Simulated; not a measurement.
Start from MoTe2 (space group P6_3/mmc, No. 194; layered, stacked along the Cartesian z axis).

```yaml
crystal:
  lattice:
    - [3.49664, 0.00000, 0.00000]
    - [-1.74832, 3.02818, 0.00000]
    - [0.00000, 0.00000, 13.69594]
  atoms:
    - { symbol: Te, position: [0.66667, 0.33333, 0.38268] }
    - { symbol: Te, position: [0.33333, 0.66667, 0.88268] }
    - { symbol: Te, position: [0.33333, 0.66667, 0.61732] }
    - { symbol: Te, position: [0.66667, 0.33333, 0.11732] }
    - { symbol: Mo, position: [0.66667, 0.33333, 0.75000] }
    - { symbol: Mo, position: [0.33333, 0.66667, 0.25000] }
```

Cartesian axes are those of the cell as printed.

Calculations: unnamed code, PBE-D3(BJ), PAW, cutoff 420 eV, no spin-orbit coupling.

It is then changed as follows: the cell is compressed by 3.00 % along x with no lateral relaxation, atoms relaxed at fixed cell.

Q: Predict the stress tensor and what it implies for the stiffness.

A: Stress of the strained cell less that of the base (GPa, compression positive):
```
   4.62    0.00    0.00
   0.00    0.89    0.00
   0.00    0.00    0.51
```

Then −Δσ_ii/ε with ε = -0.0300 gives secant stiffness values (nonlinear terms included at this strain): C11 ≈ 154 GPa, C12 ≈ 30 GPa and C13 ≈ 17 GPa.

As a check, the harmonic strain energy −½ V₀ Δσ:ε is 10 meV/atom; the computed energy rise is 10 meV/atom.

No phonon test of stability was made. The D3 term's C6 switches between coordination references near this geometry, which can add small steps to energies.
